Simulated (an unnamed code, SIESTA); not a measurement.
**Sr₂NbN₂O₂ (I4/mmm, 7 atoms in the cell) computed with different codes at matched settings**

Self-consistent single point, without magnetic moments in either code.

```
Sr2Nb(NO)2
1.0
   -2.03153     2.03153     6.50352
    2.03153    -2.03153     6.50352
    2.03153     2.03153    -6.50352
Sr Nb N O
2 1 2 2
Direct
  0.35168   0.35168   0.00000
  0.64832   0.64832   0.00000
  0.00000   0.00000   0.00000
  0.50000   0.00000   0.50000
  0.00000   0.50000   0.50000
  0.16237   0.16237   0.00000
  0.83763   0.83763   0.00000
```

Shared settings, as the unnamed code writes them: kpoints.mp_grid.grid = 7 7 7; magnetization.spin_orbit = true; scf.occupations.method = gaussian; scf.occupations.width = 0.2 eV. Potentials and cutoffs stand in the table.

```csv
code,model,pressure (GPa),largest force (eV/Å),cutoff
SIESTA,"GGA PBEsol with spin-orbit coupling, numerical atomic orbitals TZP, PseudoDojo PBEsol fully relativistic norm-conserving potentials (rewritten from UPF to PSML)",–,0.405,grid 300 Ry
unnamed code,"PBEsol with spin-orbit coupling, PAW files made with PBE",-6.03,0.438,default
```

Size of the force on each atom (eV/Å): Sizes of forces hide their directions.

```tsv
code	Sr1	Sr2	Nb3	N4	N5	O6	O7
SIESTA	0.402	0.402	0.000	0.000	0.000	0.405	0.405
unnamed code	0.029	0.029	0.000	0.000	0.000	0.438	0.438
```

A dash marks a value that a program does not give, or that is left out as unsure.

The largest forces lie within 0.033 eV/Å of each other, but this hides a large disagreement: on the Sr atoms SIESTA gives 0.402 eV/Å and the unnamed code 0.029 eV/Å.

SIESTA uses small atom-centred bases, whose incompleteness enters pressures, forces and empty levels differently from a plane-wave cutoff.

The starting cell comes from a database of computed structures (which also holds hypothetical and non-ambient phases and stackings), without a prior relaxation at this level.

Keys are those of the unnamed code.
